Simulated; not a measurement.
Consider Mg2Ge in the anti-fluorite structure (space group Fm-3m, No. 225).

```xyz
3
Lattice="0.0000 3.2106 3.2106 3.2106 0.0000 3.2106 3.2106 3.2106 0.0000" Properties=species:S:1:pos:R:3 pbc="T T T"
Mg     1.6053     1.6053     1.6053
Mg     4.8159     4.8159     4.8159
Ge     0.0000     0.0000     0.0000
```

Cartesian axes are those of the cell as printed.

All numbers come from DFT with PBE, PAW potentials and a 420 eV plane-wave cutoff, no spin-orbit coupling.

Strains are applied to the cell and any free atomic positions relax.

One change was made to it. Results:

The energy grows by 3.3 meV/atom; the band gap goes from 0.17 eV to zero; the shortest interatomic distance shrinks by 0.049 bohr, from 5.254 bohr to 5.205 bohr; the pressure (mean of the normal stresses, compression positive) stays essentially unchanged (0.0 GPa against 0.1 GPa).

Task: Which of these changes matches the shifts?
(A) tensor shear ε_xy = +1.14 %
(B) tensor shear ε_xy = +1.71 %
(C) tensor shear ε_xy = +0.86 %
(D) tensor shear ε_xy = +0.57 %

Result: B, tensor shear ε_xy = +1.71 %. For comparison, the band gap in the other runs: tensor shear ε_xy = +1.14 % gives zero; tensor shear ε_xy = +0.57 % gives 0.12 eV; tensor shear ε_xy = +0.86 % gives 0.09 eV.

A case with no gap was solved on a k-mesh chosen for an insulator, which is coarse for it. Whether these cells are dynamically stable was not tested. The final runs are not spin-polarised. Gaps under 0.05 eV, about the width of the smearing, are given as zero. The zero or small gap of Mg2Ge can change with the level of theory.
